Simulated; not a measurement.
AlP under load (space group I-4m2), PBE with spin-orbit coupling, rigid bands run with an electronic-structure code. Condition of this run: biaxial stress in (001) of -1.4 GPa (compression positive) (the target of the relaxation). Band gap 1.46 eV, N_c = 6.38e18 cm⁻³ and N_v = 1.64e19 cm⁻³ at 300 K, conductivity masses along y (a = (0.00, 2.77, 2.70) Å; b = (2.77, 0.00, 2.70) Å; c = (2.77, 2.77, 0.00) Å) of 0.279 mₑ (electrons) and 0.672 mₑ (holes). Take k_BT = 0.02585 eV.

Q: Find the intrinsic carrier density and the intrinsic Fermi level.

A: n_i = √(N_c N_v) exp(−E_g/2k_BT) = 1.02e19 × exp(−28.24) = 5.6e6 cm⁻³. The level lies (k_BT/2) ln(N_v/N_c) = 12 meV from mid-gap (positive towards the conduction band). Each 0.1 eV added to the gap lowers n_i by a factor of 6.9.

Q: What thermal injection velocity √(2k_BT/πm) limits a ballistic channel along the direction named?

A: 1.02e7 cm/s for electrons and 6.56e6 cm/s for holes, a ratio of √(m_h/m_e) = 1.55, for dilute carriers.

Q: What built-in voltage has an abrupt junction with N_A = 1e16 and N_D = 1e17 cm⁻³, all dopants ionised?

A: V_bi = E_g/e − (k_BT/e) ln(N_c N_v/(N_A N_D)) = 1.46 − 0.02585 × 11.56 = 1.16 V, for the computed gap.

Rigid bands with the computed gap; masses take one relaxation time for all states. Geometry: cell and atoms relaxed with PBEsol.
